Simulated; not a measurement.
```xyz
16
Lattice="27.0000 0.0000 0.0000 0.0000 11.0000 0.0000 0.0000 0.0000 2.5034" Properties=species:S:1:pos:R:3 pbc="T T T"
B      6.1911     5.5000     0.0000
N      5.5420     5.5000     1.2517
B      8.4070     5.5000     1.2517
N      7.6998     5.5000     0.0000
B     10.5890     5.5000     0.0000
N      9.8723     5.5000     1.2517
B     12.7679     5.5000     1.2517
N     12.0504     5.5000     0.0000
B     14.9464     5.5000     0.0000
N     14.2293     5.5000     1.2517
B     17.1242     5.5000     1.2517
N     16.4084     5.5000     0.0000
B     19.3009     5.5000     0.0000
N     18.5885     5.5000     1.2517
B     21.4995     5.5000     1.2517
N     20.7832     5.5000     0.0000
```

Method: PBE (plane waves to 420 eV, PAW). Mesh 1×1×12. No spin polarisation, though bare zigzag BN edges like these tend to turn magnetic, which would change the bands at the Fermi level. Isolated but for its images some 11 Å away. A hypothetical model. Symmetry and one short period hold its shape; lower forms weren't sought. Buckling under compression is shut out by symmetry and the short period.

Give the properties of this body.


| Item | Result |
|---|---|
| largest distance between nuclei across the axis | 15.96 Å |
| PBE gap | none (under 0.01 eV) |
| crossings of the Fermi level between Γ and the zone edge (49 points) | 3, each for both spins (ideal conductance 3 × 2e²/h) in this spinless state; a band at Γ lies only 0.002 eV above the Fermi level, so the count is fragile |
| axial stiffness dF/dε | 465 nN |
